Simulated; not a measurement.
Base system: Mg$_{2}$Si (space group Fm-3m, No. 225; a = 6.325 Å). Axes: x, y, z lie along the cube axes.

Modification: compressive biaxial strain of 3.77 % in the plane normal to [111], as in epitaxy on a mismatched substrate; the out-of-plane cell vector and the atoms relax.

Levels (PAW, earlier PAW set): PBEsol (420 eV, no SOC); r2SCAN (500 eV, scalar-relativistic without spin-orbit coupling).

The geometry is relaxed with PBEsol.

| Quantity | Value |
|---|---|
| PBEsol gap character | absent |
| PBEsol band gap | zero |
| PBEsol pressure | 3.8 GPa |

Task: What does r2SCAN give at this geometry for the gap character, band gap and pressure?

Result: The gap character changes from absent to indirect, Γ → F; the band gap changes from zero to 0.12 eV; the pressure grows by 0.7 GPa (3.8 GPa → 4.5 GPa).

Single points use the geometry relaxed with PBEsol. Their cutoffs differ, which shifts pressures a little. No phonon test of stability was made. The final runs are not spin-polarised. A zero or small gap of Mg2Si can be the functional's error rather than a property of the material. Labels are those of the standard path for the cell's own space group.
